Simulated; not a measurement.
A 65-atom cell of O interstitial in rock-salt TiN, charge 0, off equilibrium (a step of a relaxation). The numbers are results of PBE, PAW (plane waves to 420 eV), not measurements. 4×4×4 shifted k-points, no spin polarisation. The relaxation began from host sites. No random moves were made, so the site's symmetry is held. Other starts of this defect can end lower.

```
65
Lattice="8.494 0.000 0.000 0.000 8.494 0.000 0.000 0.000 8.494" Properties=species:S:1:pos:R:3 pbc="T T T"
Ti    -0.001    -0.001    -0.001
Ti    -0.001     2.125     2.125
Ti     2.125    -0.001     2.125
Ti     2.125     2.125    -0.001
N     -0.090    -0.090     2.214
N     -0.090     2.214    -0.090
N      2.214    -0.090    -0.090
N      2.214     2.214     2.214
Ti    -0.012    -0.012     4.280
Ti    -0.012     2.135     6.338
Ti     2.135    -0.012     6.338
Ti     2.135     2.135     4.280
N      0.003     0.003     6.380
N      0.003     2.120     4.237
N      2.120     0.003     4.237
N      2.120     2.120     6.380
Ti    -0.012     4.280    -0.012
Ti    -0.012     6.338     2.135
Ti     2.135     4.280     2.135
Ti     2.135     6.338    -0.012
N      0.003     4.237     2.120
N      0.003     6.380     0.003
N      2.120     4.237     0.003
N      2.120     6.380     2.120
Ti     0.004     4.245     4.245
Ti     0.004     6.372     6.372
Ti     2.120     4.245     6.372
Ti     2.120     6.372     4.245
N     -0.004     4.255     6.362
N     -0.004     6.362     4.255
N      2.127     4.255     4.255
N      2.127     6.362     6.362
Ti     4.280    -0.012    -0.012
Ti     4.280     2.135     2.135
Ti     6.338    -0.012     2.135
Ti     6.338     2.135    -0.012
N      4.237     0.003     2.120
N      4.237     2.120     0.003
N      6.380     0.003     0.003
N      6.380     2.120     2.120
Ti     4.245     0.004     4.245
Ti     4.245     2.120     6.372
Ti     6.372     0.004     6.372
Ti     6.372     2.120     4.245
N      4.255    -0.004     6.362
N      4.255     2.127     4.255
N      6.362    -0.004     4.255
N      6.362     2.127     6.362
Ti     4.245     4.245     0.004
Ti     4.245     6.372     2.120
Ti     6.372     4.245     2.120
Ti     6.372     6.372     0.004
N      4.255     4.255     2.127
N      4.255     6.362    -0.004
N      6.362     4.255    -0.004
N      6.362     6.362     2.127
Ti     4.248     4.248     4.248
Ti     4.248     6.369     6.369
Ti     6.369     4.248     6.369
Ti     6.369     6.369     4.248
N      4.247     4.247     6.371
N      4.247     6.371     4.247
N      6.371     4.247     4.247
N      6.371     6.371     6.371
O      1.062     1.062     1.062
```

Question: Which atoms (counted from 1) feel the largest forces, and how much energy is released by the end of this relaxation?

Answer: 
```tsv
atom	Fx	Fy	Fz	size (eV/Å)
N8	1.63	1.63	1.63	2.82
N7	1.63	-1.63	-1.63	2.82
N6	-1.63	1.63	-1.63	2.82
N5	-1.63	-1.63	1.63	2.82
```
Relaxation lowers the energy by 1.00 eV.
